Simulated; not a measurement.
The (10-11) face of hcp Lu can be cut between different planes. Symmetric, stoichiometric slabs relaxed in the 1x1 cell (21.9 Å²): top plane Lu, 0.44 Å over the next in the ideal cut; top plane Lu, 2.21 Å over the next in the ideal cut.

Method: PBE (plane waves to 420 eV, PAW).

Task: Order them by surface energy (lowest first) at the level PBE.

Result: the cut with an outer spacing of 0.44 Å (1.11 J/m²), the cut with an outer spacing of 2.21 Å (1.35 J/m²)
